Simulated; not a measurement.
Band offset of ZnTe/CdTe (001) on CdTe by the potential line-up, from a (001) superlattice of 6 double layers of ZnTe and 6 of CdTe (both in the zinc blende type), in-plane lattice that of CdTe strained by +3 %; the cell holds Zn6Te12Cd6. The bulk edges are those of crystals held at this same in-plane lattice and relaxed along [001]; ZnTe is heavily stretched by it, so its gap is far below that of the unstrained crystal. Offsets are the edge of CdTe less that of ZnTe.

Computed with PBE (plane waves to 420 eV, PAW). Spin–orbit coupling is left out; with elements this heavy it can move edges by tenths of an eV. Its k-point mesh 5×5×1, Fermi–Dirac width 0.01 eV.

| quantity (eV) | ZnTe | CdTe |
|---|---|---|
| valence edge over the bulk's mean potential (PBE) | 0.455 | -0.178 |
| conduction edge over the same (PBE) | 0.713 | 0.215 |

In the superlattice the mean electrostatic potential energy in CdTe lies +0.451 eV against that in ZnTe (PBE).

Problem. Work out the offsets.

Solution. Valence: -0.178 − (0.455) + (+0.451) = -0.182 eV. Conduction: 0.215 − (0.713) + (+0.451) = -0.047 eV.
